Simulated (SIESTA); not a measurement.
Input and output of a self-consistent single point for CdTe (R3m, 2 atoms in the cell) (SIESTA).

Method of the run: GGA PBE, numerical atomic orbitals DZP, PseudoDojo PBE standard norm-conserving potentials (rewritten from UPF to PSML) run with SIESTA 5.4.2.

```yaml
crystal:
  lattice:
    - [0.00000, 3.24972, 3.24972]
    - [3.24972, 0.00000, 3.24972]
    - [3.24972, 3.24972, 0.00000]
  atoms:
    - { symbol: Cd, position: [0.00444, 0.00444, 0.00444] }
    - { symbol: Te, position: [0.25000, 0.25000, 0.25000] }
```

Reference input (self-consistent single point, DFT, GGA PBE, numerical atomic orbitals DZP, PseudoDojo PBE standard norm-conserving potentials (rewritten from UPF to PSML)): XC.functional = GGA; XC.authors = PBE; potentials = PseudoDojo PBE standard; PAO.BasisSize = DZP; PAO.EnergyShift = 0.005 Ry; MeshCutoff = 350 Ry; kgrid.MonkhorstPack = 7 7 7; OccupationFunction = FD; ElectronicTemperature = 0.05 eV; MaxSCFIterations = 150; SCF.Mixer.Method = Broyden; SCF.Mixer.Weight = 0.25. This run's input differs from it in these lines:

```diff
@@ -28,5 +28,5 @@
 %block kgrid.MonkhorstPack
-    7   0   0  0.0
-    0   7   0  0.0
-    0   0   7  0.0
+    4   0   0  0.0
+    0   4   0  0.0
+    0   0   4  0.0
 %endblock kgrid.MonkhorstPack
```

Log, with long lists cut:

```
        iscf     Eharris(eV)        E_KS(eV)     FreeEng(eV)     dDmax    Ef(eV) dHmax(eV)
   scf:    1    -7613.447611    -7619.944239    -7619.944239  1.587945 -3.254510 10.093747
   scf:    2    -7622.612141    -7621.485451    -7621.485452  0.230380 -3.428758  3.888436
   scf:    3    -7621.851884    -7621.733625    -7621.733628  0.135270 -3.553192  0.571543
   scf:    4    -7621.729907    -7621.733530    -7621.733533  0.024552 -3.668878  0.442217
   scf:    5    -7621.738158    -7621.736253    -7621.736256  0.011461 -3.659503  0.143139
   [... 5 lines left out ...]
   scf:   11    -7621.736576    -7621.736576    -7621.736579  0.000024 -3.654350  0.000285
   scf:   12    -7621.736576    -7621.736576    -7621.736579  0.000017 -3.654377  0.000228
   scf:   13    -7621.736576    -7621.736576    -7621.736579  0.000012 -3.654400  0.000185
   scf:   14    -7621.736576    -7621.736576    -7621.736579  0.000009 -3.654418  0.000145
SCF Convergence by DM+H criterion
max |DM_out - DM_in|         :     0.0000087450
max |H_out - H_in|      (eV) :     0.0001452049
SCF cycle converged after 14 iterations

Using DM_out to compute the final energy and forces

siesta: E_KS(eV) =            -7621.7366

siesta: E_KS - E_eggbox =     -7621.7366

siesta: Atomic forces (eV/Ang):
     1   -0.164421   -0.164421   -0.164421
     2    0.164128    0.164128    0.164128
   Tot   -0.000293   -0.000293   -0.000293
   Max    0.164421
   Res    0.164275    sqrt( Sum f_i^2 / 3N )
   Max    0.164421    constrained

Stress tensor Voigt[x,y,z,yz,xz,xy] (kbar):      -20.60      -20.60      -20.60       -5.37       -5.37       -5.37
(Free)E + p*V (eV/cell)    -7620.8541
Target enthalpy (eV/cell)    -7621.7366

siesta: Program's energy decomposition (eV):
siesta: FreeEng =     -7621.736579

   [... lines left out ...]
siesta: Cell volume =         68.638506 Ang**3
siesta:          20.59971073         14.47982252  kBar
   [... lines left out ...]
               5dxz    5dx2-y2
   2 16.186   1.636   0.110   1.262   1.262   1.262   0.146   0.146   0.146
              2.001   2.001   2.001   2.001   2.001   0.053   0.053   0.025

              0.053   0.025

mulliken: Qtot =       36.000

Mulliken Atomic Populations:
Atom #   charge [q] valence [e]  Species
     1     0.185944   19.814056  Cd
     2    -0.185944   16.185944  Te
 Total     0.000000
```

The run converged in 14 iterations. Against the reference run the free energy goes up by 27.5 meV/atom, the pressure goes from 1.89 to 2.06 GPa, the largest force moves little (0.284 to 0.285 eV/Å) and the gap on the mesh goes from 0.979 to 0.965 eV.

The starting cell has typed, rounded lattice constants, without a prior relaxation at this level. Its lattice was rescaled by up to half a per cent. One atom was moved a little off its site on purpose. Spin-orbit coupling is off. Values carry the incompleteness of an atom-centred basis.
